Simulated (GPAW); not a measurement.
## How a calculation on LiMg₆Sb (Amm2, 8 atoms in the cell) responds to its settings

```yaml
crystal:
  lattice:
    - [5.08177, 0.00000, 0.00000]
    - [0.00000, 3.21475, 5.51783]
    - [0.00000, -3.21475, 5.51783]
  atoms:
    - { symbol: Li, position: [0.00000, 0.83446, 0.83446] }
    - { symbol: Mg, position: [0.00000, 0.32589, 0.83559] }
    - { symbol: Mg, position: [0.00000, 0.83559, 0.32589] }
    - { symbol: Mg, position: [0.00000, 0.33477, 0.33477] }
    - { symbol: Mg, position: [0.50000, 0.16436, 0.66716] }
    - { symbol: Mg, position: [0.50000, 0.66716, 0.16436] }
    - { symbol: Mg, position: [0.50000, 0.16703, 0.16703] }
    - { symbol: Sb, position: [0.50000, 0.67074, 0.67074] }
```

Base run A: LDA (Perdew-Wang 92), GPAW PAW datasets LDA (gpaw-data 1.0.1) run with GPAW, self-consistent single point.

Its settings: mode = pw; ecut = 850 eV; xc = LDA; kpts = 3 3 3; mesh shift (steps) = 0 0 0; occupations.name = methfessel-paxton; occupations.width = 0.136 eV; occupations.order = 0; nbands = -12; convergence.forces = 0.001 eV/Å; symmetry.symmorphic = false; symmetry.tolerance = 0.0005; maxiter = 100.

The starting cell comes from a database of computed structures (which also holds hypothetical and non-ambient phases and stackings), without a prior relaxation at this level. The run gives no clean gap (levels at the Fermi energy touch, overlap or are partly filled at this smearing), which alone does not show that the compound is a metal. Without a gap this mesh is coarse (it stands for a supercell whose shortest vector is 15 Å).

ΔF is the free energy per atom less that of run A. 

Run A gave: largest force (eV/Å) 0.192.

Runs:
- B: lattice scaled by 0.97
- C: lattice scaled by 0.97; ecut: 850 eV → 510 eV
- D: lattice scaled by 0.985
- E: lattice scaled by 0.985; ecut: 850 eV → 510 eV
- F: lattice scaled by 1.015
- G: lattice scaled by 1.015; ecut: 850 eV → 510 eV
- H: lattice scaled by 1.03
- I: lattice scaled by 1.03; ecut: 850 eV → 510 eV
- J: ecut: 850 eV → 510 eV

Problem. What does run I change against A?

Solution. The free energy rises by 54.3 meV/atom and the largest force goes from 0.192 to 0.210 eV/Å.

Problem. What does run J change against A?

Solution. The free energy rises by 6.5 meV/atom and the largest force stays at 0.192 eV/Å.

```
run  ΔF (meV/atom)  largest force (eV/Å)
---  -------------  --------------------
A             0.00                 0.192
B            -10.7                 0.166
C             -4.2                 0.165
D            -10.7                 0.180
E             -4.2                 0.179
F             20.0                 0.202
G             26.4                 0.202
H             47.9                 0.209
I             54.3                 0.210
J              6.5                 0.192
```
